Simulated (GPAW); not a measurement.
```yaml
crystal:
  lattice:
    - [0.00000, 3.58484, 3.58484]
    - [3.58484, 0.00000, 3.58484]
    - [1.79242, 1.79242, 0.00000]
  atoms:
    - { symbol: C, position: [0.00279, 0.00279, 0.99442] }
    - { symbol: C, position: [0.00000, 0.50000, 0.00000] }
    - { symbol: C, position: [0.50000, 0.00000, 0.00000] }
    - { symbol: C, position: [0.50000, 0.50000, 0.00000] }
    - { symbol: C, position: [0.12500, 0.12500, 0.25000] }
    - { symbol: C, position: [0.12500, 0.62500, 0.25000] }
    - { symbol: C, position: [0.62500, 0.12500, 0.25000] }
    - { symbol: C, position: [0.62500, 0.62500, 0.25000] }
```

Level of theory: PBE, GPAW PAW datasets PBE (gpaw-data 1.0.1) (plane waves; GPAW).

The set-up and first iterations of a GPAW log for C (Amm2, 8 atoms in the cell):

```
Input parameters:
  convergence: {bands: -2,
                density: 1e-05,
                energy: 1e-05}
  kpts: {gamma: True,
         size: (6, 6, 12)}
  maxiter: 120
  mode: {ecut: 950.0,
         name: pw}
  nbands: -4
  occupations: {fixmagmom: False,
                name: fermi-dirac,
                width: 0.01}
  symmetry: {symmorphic: False,
             tolerance: 0.0005}
  xc: PBE

species:
  C:
    name: Carbon
    Z: 6.0
    valence: 4
    core: 2
    charge: 0.0
    file: C.PBE.gz

    # Using partial waves for C as LCAO basis

Reference energy: -8221.024924  # eV

Spin-paired calculation

Convergence criteria:
 Maximum [total energy] change in last 3 cyles: 1e-05 eV / valence electron
 Maximum integral of absolute [dens]ity change: 1e-05 electrons / valence electron
 Maximum integral of absolute [eigenst]ate change: 4e-08 eV^2 / valence electron
 Maximum number of scf [iter]ations: 120

Symmetries present (total): 2
   [... lines left out ...]
  External potential:
    NoExternalPotential

XC parameters: PBE with 2 nearest neighbor stencil

Number of atoms: 8
Number of atomic orbitals: 32
Number of bands in calculation: 20
Number of valence electrons: 32
Bands to converge: 18

Density initialized from atomic densities
  20 bands from LCAO basis set

Atomic positions and initial magnetic moments

Positions:
   0 C      0.000002    0.000002    0.020003    ( 0.0000,  0.0000,  0.0000)
   1 C      1.792418    0.000000    1.792418    ( 0.0000,  0.0000,  0.0000)
   2 C      0.000000    1.792418    1.792418    ( 0.0000,  0.0000,  0.0000)
   3 C      1.792418    1.792418    3.584836    ( 0.0000,  0.0000,  0.0000)
   4 C      0.896209    0.896209    0.896209    ( 0.0000,  0.0000,  0.0000)
   5 C      2.688627    0.896209    2.688627    ( 0.0000,  0.0000,  0.0000)
   6 C      0.896209    2.688627    2.688627    ( 0.0000,  0.0000,  0.0000)
   7 C      2.688627    2.688627    4.481045    ( 0.0000,  0.0000,  0.0000)

Unit cell:
           periodic     x           y           z      points  spacing
  1. axis:    yes    0.000000    3.584836    3.584836    40     0.1035
  2. axis:    yes    3.584836    0.000000    3.584836    40     0.1035
  3. axis:    yes    1.792418    1.792418    0.000000    20     0.1035

  Lengths:   5.069724   5.069724   2.534862
  Angles:   60.000000  60.000000  60.000000

Effective grid spacing dv^(1/3) = 0.1129
     iter     time        total  log10-change:
                         energy   eigst   dens
iter:   1 --:--:--   -74.699518   +0.51
iter:   2 --:--:--   -74.473870   -0.69  -0.85
iter:   3 --:--:--   -73.338047   -0.22  -0.87
iter:   4 --:--:--   -73.170856   -1.02  -1.20
iter:   5 --:--:--   -73.087693   -1.36  -1.28
iter:   6 --:--:--   -72.839750   -1.30  -1.35
iter:   7 --:--:--   -72.832646   -1.89  -2.13
iter:   8 --:--:--   -72.830964   -1.94  -2.34
iter:   9 --:--:--   -72.829180   -2.09  -2.64
iter:  10 --:--:--   -72.829473   -2.11  -2.92
iter:  11 --:--:--   -72.829246c  -2.41  -2.82
iter:  12 --:--:--   -72.829235c  -2.40  -3.60
iter:  13 --:--:--   -72.829233c  -2.38  -3.81
iter:  14 --:--:--   -72.829231c  -2.53  -3.88
iter:  15 --:--:--   -72.829232c  -2.76  -3.96
```

Question: Will this run converge, and how will it end?

Answer: The run ended unconverged after 120 iterations. It gives no final result for the task that was set. The log goes on:

```
   [... 3 lines left out ...]
iter:  19 --:--:--   -72.829230c  -3.13  -4.72
iter:  20 --:--:--   -72.829231c  -3.22  -4.77
iter:  21 --:--:--   -72.829231c  -3.21  -4.75
   [... lines left out ...]
iter: 119 --:--:--   -72.829231c  -6.88  -14.22c
iter: 120 --:--:--   -72.829231c  -6.95  -14.27c

Did not converge!

Here are some tips:

1) Make sure the geometry and spin-state is physically sound.
2) Use less aggressive density mixing.
3) Solve the eigenvalue problem more accurately at each scf-step.
4) Use a smoother distribution function for the occupation numbers.
5) Try adding more empty states.
6) Use enough k-points.
7) Don't let your structure optimization algorithm take too large steps.
8) Solve the Poisson equation more accurately.
9) Better initial guess for the wave functions.

See details here:

    https://gpaw.readthedocs.io/documentation/convergence.html
Traceback (most recent call last):
   [... frames left out ...]
gpaw.KohnShamConvergenceError: Did not converge!  See text output for help.
```

The starting cell has typed, rounded lattice constants, without a prior relaxation at this level. Its lattice was rescaled by up to half a per cent. For this run, on top of that: 2 x 2 x 1 supercell, one C atom moved by 0.02 angstrom along z.

The run was DFT PBE, plane waves, GPAW PAW datasets PBE (gpaw-data 1.0.1). Main settings of its input:

| key | value |
|---|---|
| mode | pw |
| ecut | 950 eV |
| xc | PBE |
| kpts | 6 6 12 |
| mesh shift (steps) | 0 0 0 |
| occupations.name | fermi-dirac |
| occupations.width | 0.01 eV |
| nbands | -4 |
| convergence.density | 1e-05 e/electron |
| convergence.energy | 1e-05 eV/electron |
| convergence.bands | -2 |
| symmetry.symmorphic | false |
